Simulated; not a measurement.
Consider NbN in the rock salt structure (space group Fm-3m, No. 225; a = 4.411 Å).

Structures relaxed with DFT with r2SCAN, PAW potentials and a 500 eV plane-wave cutoff, without spin-orbit coupling.

Base:

Simulated powder pattern, Cu Kα1, λ = 1.54056 Å (kinematic, ideal powder, no thermal factors, no anomalous dispersion; the 8 strongest lines at most, above 2 %, up to 2θ = 90°):

| 2θ (°) | I/Imax (%) | hkl |
|---|---|---|
| 35.21 | 100 | (111) |
| 40.88 | 86 | (200) |
| 59.19 | 54 | (220) |
| 70.78 | 41 | (311) |
| 74.44 | 18 | (222) |
| 88.61 | 8.8 | (400) |

Perturbation: cell and atoms relaxed at a pressure of 45 GPa.

Problem. How do the reflections move or split?

Solution. 
Simulated powder pattern, Cu Kα1, λ = 1.54056 Å (kinematic, ideal powder, no thermal factors, no anomalous dispersion; the 8 strongest lines at most, above 2 %, up to 2θ = 90°):

```json
[
 {"2θ (°)": "36.57", "I/Imax (%)": "100", "hkl": "(111)"},
 {"2θ (°)": "42.48", "I/Imax (%)": "85", "hkl": "(200)"},
 {"2θ (°)": "61.64", "I/Imax (%)": "52", "hkl": "(220)"},
 {"2θ (°)": "73.84", "I/Imax (%)": "40", "hkl": "(311)"},
 {"2θ (°)": "77.72", "I/Imax (%)": "17", "hkl": "(222)"}
]
```

The indices refer to the base's conventional cell; one index is shown for lines that coincide.

Load acts through the strain it causes; cell and atoms are relaxed under it. No phonon test of stability was made. Competing high-pressure phases were not computed. All final runs are without spin polarisation.
